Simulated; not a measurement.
Worked example: self-consistent single point of AlCr₂C (P6_3/mmc, 8 atoms in the cell) in the unnamed code.

Method: LDA (PW92), PAW files made with PBE (plane waves; the unnamed code).

```xyz
8
Lattice="2.8251 0.0000 0.0000 -1.4125 2.4466 0.0000 0.0000 0.0000 12.6014" Properties=species:S:1:pos:R:3 pbc="T T T"
Al     1.4126     0.8155     3.1503
Al     0.0000     1.6311     9.4510
Cr     0.0000     1.6311     5.2288
Cr     1.4126     0.8155     7.3726
Cr     1.4126     0.8155    11.5295
Cr     0.0000     1.6311     1.0719
C      0.0000     0.0000     6.3007
C      0.0000     0.0000     0.0000
```

Reference input (self-consistent single point, DFT, PBE, plane waves, PAW files): basis.ecutwfc = 420 eV; kpoints.mp_grid.grid = 9 9 2; hamiltonian.xc = pbe; hamiltonian.pseudopotentials = {kind: paw} (the program's default PAW files); scf.occupations.method = fermi_dirac; scf.occupations.width = 0.136 eV. This run's input differs from it in these lines:

Unnamed-code input:
```diff
@@ -19,3 +19,3 @@
 hamiltonian:
-  xc: pbe
+  xc: lda
   pseudopotentials: { paw: { folder: ./paw }, kind: paw }
```

Output, abridged:

```
SCF iter   1: F=—  HF=-14818.683809 eV  |F-HF|=—  |Δ(HF+E_count)|=         —  Δρ=2.71e-1  dr2=7.20e1  ethr=3.10e-3  ⟨swp⟩=5.5  Hψ=3690  notcnv=0
all-band conjugate gradients solve this SCF's bands
preconditioner: auto → Kerker (q_TF=auto, 2.631 Å⁻¹)
SCF iter   2: F=—  HF=-14806.942704 eV  |F-HF|=—  |Δ(HF+E_count)|=    1.17e1  Δρ=5.78e-2  dr2=3.47e0  ethr=3.10e-3  ⟨swp⟩=4.0  Hψ=2865  notcnv=0
   [... lines left out ...]
SCF iter   6: F=—  HF=-14806.075846 eV  |F-HF|=—  |Δ(HF+E_count)|=   3.54e-4  Δρ=4.49e-4  dr2=1.53e-4  ethr=2.60e-6  ⟨swp⟩=2.0  Hψ=1475  notcnv=0
SCF iter   7: F=—  HF=-14806.075818 eV  |F-HF|=—  |Δ(HF+E_count)|=   2.80e-5  Δρ=1.23e-4  dr2=8.84e-6  ethr=2.19e-7  ⟨swp⟩=2.0  Hψ=1409  notcnv=0
SCF iter   8: F=—  HF=-14806.075813 eV  |F-HF|=—  |Δ(HF+E_count)|=   4.48e-6  Δρ=4.37e-5  dr2=1.72e-6  ethr=1.26e-8  ⟨swp⟩=2.0  Hψ=1490  notcnv=0
SCF iter   9: F=-14806.075813 eV  HF=-14806.075813 eV  |F-HF|=3.41e-8  |Δ(HF+E_count)|=   3.20e-7  Δρ=6.40e-6  dr2=4.42e-8  ethr=1.43e-10  ⟨swp⟩=3.9  Hψ=3857  notcnv=0
SCF 1 converged in 9 iterations: F = -14806.075813 eV  dr2 = 4.42e-8
Free energy (F): -14806.075813 eV
Internal energy: -14805.663438 eV  (E = F + TS)
E sigma→0 (E₀):  -14805.869625 eV
Entropy (-TS):   -0.412375 eV (-51.547 meV/atom)
Fermi energy:    14.802192 eV
--- Forces (eV/Å), atoms counted from 1 ---
  atom   1  Al     0.00000000    -0.00000000    -0.00000000
  atom   2  Al    -0.00000000     0.00000000     0.00000000
  atom   3  Cr    -0.00000000     0.00000000     0.46720727
  atom   4  Cr    -0.00000000    -0.00000000    -0.46720727
  atom   5  Cr     0.00000000    -0.00000000     0.46720727
  atom   6  Cr     0.00000000     0.00000000    -0.46720727
  atom   7  C      0.00000000     0.00000000    -0.00000000
  atom   8  C      0.00000000    -0.00000000     0.00000000
--- Stress (GPa, compression-positive) ---
       -8.275226       0.000000       0.000000
        0.000000      -8.275226       0.000000
        0.000000       0.000000      -7.691319
  P = ⅓ Tr σ = -8.0806 GPa (-80.806 kbar)
  The stress holds the Pulay correction. Without it, at fixed plane waves, as pw.x and ABINIT print it: P = -8.2259 GPa
```

The run converged in 9 iterations. Against the reference run the pressure goes from 4.18 to -8.08 GPa and the largest force goes from 0.013 to 0.467 eV/Å.

The starting cell comes from a database of computed structures (which also holds hypothetical and non-ambient phases and stackings), without a prior relaxation at this level. Spin polarisation is off. With a pressure of about -8 GPa the cell is away from its equilibrium volume at this level. The unnamed code's pressure includes its estimate of the finite-basis (Pulay) stress.
